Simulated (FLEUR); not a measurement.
FLEUR run on LiF (Fm-3m, 2 atoms in the cell): self-consistent single point.

Method: PBEsol, all-electron FLAPW (FLEUR), scalar-relativistic valence.

```
LiF
1.0
    0.00000     2.01500     2.01500
    2.01500     0.00000     2.01500
    2.01500     2.01500     0.00000
Li F
1 1
Cartesian
  0.00000   0.00000   0.00000
  2.01500   2.01500   2.01500
```

Reference input (self-consistent single point, DFT, PBE, all-electron FLAPW (FLEUR), scalar-relativistic valence): Kmax = 4.5 1/bohr; GmaxXC = 15.8 1/bohr; xcFunctional = pbe; jspins = 1; l_soc = F; mode = hist; fermiSmearingEnergy = 0.00073499 Htr; mesh (inpgen div1-3) = 7 7 7; inpgen gamma flag = false; Gmax = 15.8 1/bohr; numbands = 0; maxIterBroyd = 40. This run's input differs from it in these lines:

```diff
@@ -14,2 +14,3 @@
 &comp jspins=1 /
+&exco xctyp='PBEs' /
 &kpt div1=7 div2=7 div3=7 /
@@ -26,3 +27,3 @@
       <coreElectrons ctail="T" frcor="F" kcrel="0" coretail_lmax="0"/>
-      <xcFunctional name="pbe" relativisticCorrections="F"/>
+      <xcFunctional name="PBEs" relativisticCorrections="F"/>
       <magnetism jspins="1"/>
```

The program printed (abridged):

```
 Iteration:     1   Distance:      15.22648701 me/bohr^3
 Iteration:     2   Distance:      13.11753537 me/bohr^3
 Iteration:     3   Distance:       4.64794998 me/bohr^3
 Iteration:     4   Distance:       2.61237118 me/bohr^3
 Iteration:     5   Distance:       0.45136693 me/bohr^3
   [... 4 lines left out ...]
 Iteration:    10   Distance:       0.00289228 me/bohr^3
 Iteration:    11   Distance:       0.00079212 me/bohr^3
 Iteration:    12   Distance:       0.00004169 me/bohr^3
 Iteration:    13   Distance:       0.00000683 me/bohr^3
 Run finished successfully
 Stop message:
   Structural relaxation: Done

[file out, last iteration]
             iter=     14
[...]
          total density-effective poten   -1.5976565299E+02
          total charge density-energy d   -1.1975982198E+01
 Updated energy parameters for spin:           1
[...]
 fermi energy and band-weighting factors:

[...]
FERMIE:
          first approx. to ef    (T=0)  :  -0.039490 htr   (energy of the highest occ. eigenvalue)
          number of occ. states  (T=0)  :         80
          first approx. to seigv (T=0)  :  -2.001638 htr
          sum of weights of occ. states :   4.000000
          sum of semicore charge        :   0.000000 e
FERHIS:  Fermi-Energy by histogram:
          bandgap                     :   0.337993 htr
   [... lines left out ...]
          charge neutrality (T=0)     :   0.000000    (zero if the highest occ. eigenvalue is "entirely" occupied)
 Direct bandgap for spin            1 :   0.33799304769249167       Htr
 ---->    free energy=                      -107.1960132469 htr
   [... lines left out ...]
      extrapolation for T->0
 ---->    total electron energy=            -107.1960132469 htr
 ***** TOTAL FORCES ON ATOMS *****
 TOTAL FORCE FOR ATOM TYPE=  1  X=  0.000   Y=  0.000   Z=  0.000
                       FX_TOT= 0.000000 FY_TOT= 0.000000 FZ_TOT= 0.000000
 TOTAL FORCE FOR ATOM TYPE=  2  X=  3.808   Y=  3.808   Z=  3.808
                       FX_TOT= 0.000000 FY_TOT= 0.000000 FZ_TOT= 0.000000
 Structural relaxation: Done
```

The run converged in 13 iterations. FLEUR gives forces in its relaxation mode, with a further iteration, so its stop message speaks of a relaxation. Against the reference run the gap on the mesh goes from 9.373 to 9.197 eV.

The starting cell has typed, rounded lattice constants, without a prior relaxation at this level. Values depend on the basis (sphere radii, cutoffs, local orbitals), which need not be converged.
